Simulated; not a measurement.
Start from TiN in the rock salt structure (space group Fm-3m, No. 225; relaxed with 0.1 eV smearing).

```
TiN
1.0
    0.00000     2.12379     2.12379
    2.12379     0.00000     2.12379
    2.12379     2.12379     0.00000
N Ti
1 1
Direct
  0.00000   0.00000   0.00000
  0.50000   0.50000   0.50000
```

Cartesian axes are those of the cell as printed.

Level of theory: PBE, PAW, cutoff 420 eV, no spin-orbit coupling.

Before the change:

The pressure is 0.0 GPa and the shortest interatomic distance is 212.4 pm.

Now apply this change: a pure shear with ε_xz = ε_zx = 0.0163; the atoms relax in the strained cell.

Q: How does this affect the energy relative to the base?

A: The energy goes up by 5.2 meV/atom.

Q: Predict the new pressure.

A: The pressure (mean of the normal stresses, compression positive) hardly moves (0.0 GPa against 0.1 GPa).

Q: Estimate the effect on the shortest interatomic distance.

A: The shortest interatomic distance remains 212.4 pm.

Whether these cells are dynamically stable was not tested. All final runs are without spin polarisation. An odd electron count without spin: TiN.
